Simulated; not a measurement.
# A computed series for GaP: response to strain

Base system: GaP in the zinc blende structure (space group F-43m, No. 216).

```
GaP
1.0
    0.00000     2.75299     2.75299
    2.75299     0.00000     2.75299
    2.75299     2.75299     0.00000
Ga P
1 1
Direct
  0.00000   0.00000   0.00000
  0.25000   0.25000   0.25000
```

Cartesian axes are those of the cell as printed.

Strains are applied to the cell and any free atomic positions relax; under biaxial strain the out-of-plane vector relaxes too.

The values are results of an electronic-structure code, PBE, PAW, cutoff 420 eV, no SOC, not measurements.

Notes on the quantities. energy relative to the base: free energy F.

```json
[
 {"biaxial strain, plane normal [001], relaxed out of plane (%)": "-3", "energy relative to the base (meV/atom)": "16.8"},
 {"biaxial strain, plane normal [001], relaxed out of plane (%)": "-2.5", "energy relative to the base (meV/atom)": "11.5"},
 {"biaxial strain, plane normal [001], relaxed out of plane (%)": "-2", "energy relative to the base (meV/atom)": "?"},
 {"biaxial strain, plane normal [001], relaxed out of plane (%)": "-1.5", "energy relative to the base (meV/atom)": "4.1"},
 {"biaxial strain, plane normal [001], relaxed out of plane (%)": "-1", "energy relative to the base (meV/atom)": "1.8"},
 {"biaxial strain, plane normal [001], relaxed out of plane (%)": "-0.5", "energy relative to the base (meV/atom)": "0.4"},
 {"biaxial strain, plane normal [001], relaxed out of plane (%)": "0", "energy relative to the base (meV/atom)": "0.0"}
]
```

### Question
Fit ΔE = Aε² + Bε³ (ε in %) to the rows shown and predict the withheld row.

### Answer
Least squares on the printed values gives A = 1.75 and B = -0.038 meV/atom (largest residual 0.0 meV/atom); this predicts 7.3 meV/atom, and the run gives 7.3 meV/atom, in agreement.

Whether these cells are dynamically stable was not tested. The real GaP has an indirect gap at ambient pressure; PBE orders its close-lying valleys differently.
